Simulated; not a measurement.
Consider a 64-atom cell of (Si,Ge,C) started in the diamond structure, site fractions Si 0.344, Ge 0.234, C 0.422, short-range order 0.00 in the first shell of the mixed sites (0 is random, a negative value favours unlike neighbours), space group P1 at the end. Its start:

```yaml
crystal:
  lattice:
    - [9.56087, -0.03149, -0.13764]
    - [-0.03078, 9.33678, 0.07319]
    - [-0.13681, 0.07354, 9.50627]
  atoms:
    - { symbol: Si, position: [0.50831, 0.99579, 0.01200] }
    - { symbol: Ge, position: [0.72644, 0.27384, 0.01829] }
    - { symbol: C, position: [0.72920, 0.99349, 0.22255] }
    - { symbol: Ge, position: [0.97918, 0.95340, 0.01773] }
    - { symbol: Ge, position: [0.21410, 0.27598, 0.98102] }
    - { symbol: Si, position: [0.48422, 0.51238, 0.97742] }
    - { symbol: C, position: [0.69785, 0.79765, 0.03792] }
    - { symbol: C, position: [0.22701, 0.98124, 0.32272] }
    - { symbol: Ge, position: [0.50469, 0.22513, 0.24502] }
    - { symbol: Si, position: [0.74853, 0.47479, 0.21513] }
    - { symbol: Ge, position: [0.52093, 0.01296, 0.51822] }
    - { symbol: C, position: [0.78378, 0.24247, 0.50032] }
    - { symbol: Ge, position: [0.73357, 0.93165, 0.75234] }
    - { symbol: C, position: [0.96946, 0.46668, 0.88160] }
    - { symbol: Ge, position: [0.24326, 0.74103, 0.97805] }
    - { symbol: Si, position: [0.00796, 0.26670, 0.24711] }
    - { symbol: C, position: [0.26059, 0.51347, 0.28308] }
    - { symbol: C, position: [0.49159, 0.75150, 0.27713] }
    - { symbol: C, position: [0.99979, 0.89055, 0.43329] }
    - { symbol: C, position: [0.26584, 0.26596, 0.53899] }
    - { symbol: Si, position: [0.50474, 0.50723, 0.54865] }
    - { symbol: Si, position: [0.74512, 0.76090, 0.56460] }
    - { symbol: C, position: [0.24723, 0.03871, 0.71193] }
    - { symbol: Si, position: [0.49934, 0.29678, 0.75523] }
    - { symbol: C, position: [0.71263, 0.51477, 0.78466] }
    - { symbol: Ge, position: [0.95358, 0.77716, 0.24566] }
    - { symbol: C, position: [0.05206, 0.52521, 0.50514] }
    - { symbol: C, position: [0.22904, 0.75533, 0.49362] }
    - { symbol: Si, position: [0.05376, 0.24988, 0.73802] }
    - { symbol: Si, position: [0.24643, 0.52143, 0.72562] }
    - { symbol: Si, position: [0.50908, 0.73117, 0.77953] }
    - { symbol: C, position: [0.04005, 0.75094, 0.65660] }
    - { symbol: C, position: [0.63357, 0.10114, 0.13332] }
    - { symbol: Si, position: [0.95022, 0.45614, 0.07945] }
    - { symbol: Ge, position: [0.86856, 0.09063, 0.36664] }
    - { symbol: Si, position: [0.13937, 0.08254, 0.16598] }
    - { symbol: Si, position: [0.35291, 0.40108, 0.14762] }
    - { symbol: Si, position: [0.60096, 0.65812, 0.13909] }
    - { symbol: C, position: [0.79984, 0.88312, 0.12118] }
    - { symbol: Si, position: [0.33907, 0.13573, 0.40173] }
    - { symbol: Si, position: [0.64307, 0.35808, 0.40887] }
    - { symbol: Ge, position: [0.87030, 0.59586, 0.40804] }
    - { symbol: Si, position: [0.67378, 0.16504, 0.64615] }
    - { symbol: Ge, position: [0.90864, 0.39500, 0.59738] }
    - { symbol: Ge, position: [0.86910, 0.13206, 0.85742] }
    - { symbol: Si, position: [0.12702, 0.60939, 0.15795] }
    - { symbol: Ge, position: [0.35577, 0.87957, 0.17507] }
    - { symbol: Si, position: [0.15746, 0.39057, 0.40507] }
    - { symbol: Si, position: [0.36616, 0.64698, 0.39246] }
    - { symbol: Si, position: [0.63367, 0.86753, 0.36102] }
    - { symbol: C, position: [0.18905, 0.16300, 0.63613] }
    - { symbol: C, position: [0.36239, 0.38470, 0.62927] }
    - { symbol: C, position: [0.63815, 0.61139, 0.67957] }
    - { symbol: C, position: [0.94151, 0.81132, 0.55775] }
    - { symbol: Si, position: [0.36484, 0.12136, 0.86162] }
    - { symbol: C, position: [0.62043, 0.41562, 0.87008] }
    - { symbol: C, position: [0.85963, 0.48483, 0.77890] }
    - { symbol: C, position: [0.15162, 0.88146, 0.42150] }
    - { symbol: C, position: [0.13566, 0.64713, 0.58825] }
    - { symbol: Ge, position: [0.35465, 0.86595, 0.63310] }
    - { symbol: C, position: [0.11094, 0.41541, 0.83662] }
    - { symbol: C, position: [0.36381, 0.62041, 0.85825] }
    - { symbol: C, position: [0.61639, 0.85356, 0.91352] }
    - { symbol: Ge, position: [0.11211, 0.87911, 0.80179] }
```

These are PBE (plane waves to 420 eV, PAW) values and carry that method's errors. Scalar-relativistic, without spin–orbit coupling; PBE gaps are too small against experiment. Its k-point mesh 2×2×2 shifted by 0.5, 0.5, 0.5, Fermi–Dirac width 0.01 eV.

**Question.** Predict the alloy's volume, bond lengths and gap.

**Answer.** 
| Item | Result |
|---|---|
| volume per atom | 13.60 Å³ |
| C–Si bonds | 1.937 Å on average, from 1.817 to 2.135 (38) |
| Ge–Si bonds | 2.429 Å on average, from 2.298 to 2.663 (22) |
| C–Ge bonds | 2.096 Å on average, from 1.983 to 2.292 (22) |
| C–C bonds | 1.521 Å on average, from 1.417 to 1.700 (20) |
| check of the structure type | not passed: over a tenth of the atoms count other neighbours than the ideal type within 1.2 times their shortest bond (scaled by covalent radii), so no mixing enthalpy is given |
| PBE gap over the mesh and listed points off it | closed or nearly so |
